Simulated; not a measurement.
Start from V in the bcc (W type) structure (space group Im-3m, No. 229; relaxed with 0.1 eV smearing).

```
CELL_PARAMETERS angstrom
     -1.49942     1.49942     1.49942
      1.49942    -1.49942     1.49942
      1.49942     1.49942    -1.49942
ATOMIC_POSITIONS crystal
  V  0.00000 0.00000 0.00000
```

Cartesian axes are those of the cell as printed.

All numbers come from Kohn–Sham DFT with the PBE functional, run with PAW and 420 eV plane waves, scalar-relativistic without spin-orbit coupling, earlier PAW set.

For the base:

```
Property                        Result
-----------------------------  -------
Shortest interatomic distance  2.597 Å
```

Perturbation: the cell is stretched by 1.32 % along y with no lateral relaxation; the atoms relax in the strained cell.

Problem. Estimate the effect on the stress.

Solution. The stress (xx, yy, zz, yz, xz, xy; compression positive) comes out as (-1.8, -3.4, -1.8, 0.0, 0.0, 0.0) GPa.

Problem. What does the calculation give for the energy relative to the base after the change?

Solution. The energy increases by 1.9 meV/atom.

Problem. How does this affect the shortest interatomic distance?

Solution. The shortest interatomic distance increases by 0.0115 Å, from 2.597 Å to 2.609 Å.

Whether these cells are dynamically stable was not tested. Starting moments died away, wholly or in part, for the base; another magnetic solution may exist. The final runs are not spin-polarised.
